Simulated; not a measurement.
Consider BeS in the zinc blende structure (space group F-43m, No. 216; a = 4.876 Å). Axes: x, y, z lie along the cube axes.

The values are results of an electronic-structure code, PBE, PAW, cutoff 420 eV, without spin-orbit coupling, not measurements.

Strains are applied to the cell and any free atomic positions relax; under biaxial strain the out-of-plane vector relaxes too.

One change was made to it. Results:

```csv
quantity,base,after
energy relative to the base (free energy F),0 meV/atom,+9.3 meV/atom
shortest interatomic distance,2.111 Å,2.081 Å
"valence-band top at Γ (three highest levels, from the VBM)","0.00, 0.00, 0.00 eV","0.00, 0.00, -0.24 eV"
```

Q: Name the change that was made.
A. biaxial strain −1.25 %, plane normal [111], relaxed out of plane
B. biaxial strain −1.67 %, plane normal [111], relaxed out of plane
C. biaxial strain −2.08 %, plane normal [111], relaxed out of plane
D. biaxial strain +1.25 %, plane normal [111], relaxed out of plane
E. biaxial strain +0.42 %, plane normal [111], relaxed out of plane

A: C, biaxial strain −2.08 %, plane normal [111], relaxed out of plane. For comparison, the energy relative to the base in the other runs: biaxial strain −1.25 %, plane normal [111], relaxed out of plane gives +3.3 meV/atom; biaxial strain −1.67 %, plane normal [111], relaxed out of plane gives +5.9 meV/atom; biaxial strain +0.42 %, plane normal [111], relaxed out of plane gives +0.4 meV/atom; biaxial strain +1.25 %, plane normal [111], relaxed out of plane gives +3.1 meV/atom.

The levels and masses belong to the bands next to the band gap. Whether these cells are dynamically stable was not tested.
